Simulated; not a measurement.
```yaml
crystal:
  lattice:
    - [4.00496, 0.00000, 0.00000]
    - [-2.00248, 3.46840, 0.00000]
    - [0.00000, 0.00000, 49.62138]
  atoms:
    - { symbol: Be, position: [0.00000, 0.00000, 0.99738] }
    - { symbol: Te, position: [0.00000, 0.00000, 0.04689] }
    - { symbol: Be, position: [0.33333, 0.66667, 0.06333] }
    - { symbol: Te, position: [0.33333, 0.66667, 0.11274] }
    - { symbol: Be, position: [0.66667, 0.33333, 0.12921] }
    - { symbol: Te, position: [0.66667, 0.33333, 0.17862] }
    - { symbol: Be, position: [0.00000, 0.00000, 0.19510] }
    - { symbol: Te, position: [0.00000, 0.00000, 0.24451] }
    - { symbol: Be, position: [0.33333, 0.66667, 0.26100] }
    - { symbol: Te, position: [0.33333, 0.66667, 0.31041] }
    - { symbol: Be, position: [0.66667, 0.33333, 0.32689] }
    - { symbol: Te, position: [0.66667, 0.33333, 0.37632] }
    - { symbol: Be, position: [0.00000, 0.00000, 0.39270] }
    - { symbol: Te, position: [0.00000, 0.00000, 0.44191] }
    - { symbol: Zn, position: [0.33333, 0.66667, 0.46444] }
    - { symbol: Se, position: [0.33333, 0.66667, 0.51396] }
    - { symbol: Zn, position: [0.66667, 0.33333, 0.53120] }
    - { symbol: Se, position: [0.66667, 0.33333, 0.58116] }
    - { symbol: Zn, position: [0.00000, 0.00000, 0.59842] }
    - { symbol: Se, position: [0.00000, 0.00000, 0.64836] }
    - { symbol: Zn, position: [0.33333, 0.66667, 0.66562] }
    - { symbol: Se, position: [0.33333, 0.66667, 0.71555] }
    - { symbol: Zn, position: [0.66667, 0.33333, 0.73281] }
    - { symbol: Se, position: [0.66667, 0.33333, 0.78275] }
    - { symbol: Zn, position: [0.00000, 0.00000, 0.80000] }
    - { symbol: Se, position: [0.00000, 0.00000, 0.84994] }
    - { symbol: Zn, position: [0.33333, 0.66667, 0.86719] }
    - { symbol: Se, position: [0.33333, 0.66667, 0.91713] }
    - { symbol: Zn, position: [0.66667, 0.33333, 0.93446] }
    - { symbol: Se, position: [0.66667, 0.33333, 0.98462] }
```

Methods: PBE (plane waves to 420 eV, PAW); HSE06 (plane waves to 420 eV, PAW). Geometries and values that name no level are of the first. Scalar-relativistic, without spin–orbit coupling; with elements this heavy it can move edges by tenths of an eV. Its k-point mesh 9×9×1, Fermi–Dirac width 0.01 eV. HSE06 ran on meshes of its own (6×6×2); its edges and gaps are taken over the mesh and over extra points off it, mostly where PBE has its edges.

Task: This cell holds two materials in layers. Name them, and give its gap and valence-band offset.

Result: A (111) superlattice of 7 double layers of BeTe and 8 of ZnSe (both in the zinc blende type), in-plane lattice that of BeTe; the cell holds Be7Te7Zn8Se8. Offsets are the edge of ZnSe less that of BeTe. The two interfaces differ (Te–Zn bonds at one, Se–Be bonds at the other) and (111) is a polar direction, so built-in fields can tilt the bands: the gap belongs to these layer thicknesses, and the single offset stands for both interfaces together.
| Quantity | Value |
|---|---|
| strain of bulk ZnSe held on this lattice, in plane and along the normal | -1.20 %, then +0.75 % |
| PBE gap of the superlattice over the mesh and listed points off it | 0.50 eV |
| valence offset, ZnSe less BeTe (PBE) | -0.42 eV |
| valence offset, ZnSe less BeTe (HSE06 edges on the PBE line-up) | -0.61 eV |
